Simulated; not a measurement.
## CuI: pressure series

Base system: CuI in the wurtzite structure (space group P6_3mc, No. 186).

CuI is modelled in the hexagonal space group P6₃mc (No. 186), the wurtzite structure, Pearson symbol hP4. Conventional cell: a = 4.187 Å, b = 4.187 Å, c = 6.898 Å, α = 90.00°, β = 90.00°, γ = 120.00°. Cu on 2b is coordinated by 4 I at 2.569–2.572 Å (tetrahedral). I on 2b is surrounded by 4 Cu at 2.569–2.572 Å (tetrahedral). (Neighbours: up to the widest gap in distance over summed covalent radii, below 1.35, at either atom; cation-cation and far metal-metal contacts left out.)

Cell and atoms are relaxed at each pressure.

All numbers come from PBEsol (PAW, no SOC).

| P (GPa) | V (Å³/atom) |
|---|---|
| -2.00 | 27.414 |
| -1.00 | 26.753 |
| 0.30 | 26.021 |
| 0.71 | 25.817 |
| 1.50 | 25.446 |
| 3.00 | 24.823 |
| 5.00 | 24.106 |
| 7.49 | 23.359 |
| 10.00 | 22.719 |

### Question
Fit a third-order Birch–Murnaghan equation of state.

### Answer
Least squares on P(V) = (3B₀/2)[(V₀/V)^(7/3) − (V₀/V)^(5/3)]·[1 + (3/4)(B₀′ − 4)((V₀/V)^(2/3) − 1)] gives V₀ = 26.18 Å³/atom, B₀ = 49 GPa and B₀′ = 5.1.

Between the base and pressure 5 GPa the gap moves from 1.22 eV to 1.47 eV, a mean slope of 50 meV/GPa.

With I present, leaving out spin-orbit coupling can change the band edges. Load acts through the strain it causes; cell and atoms are relaxed under it. No phonon test of stability was made. Tetrahedral semiconductors of this kind turn to denser phases somewhere between about 1 and 50 GPa; those were not computed, so compressed cells here can lie past the real transition. All final runs are without spin polarisation. This is not the structure that CuI has at room temperature and ambient pressure.
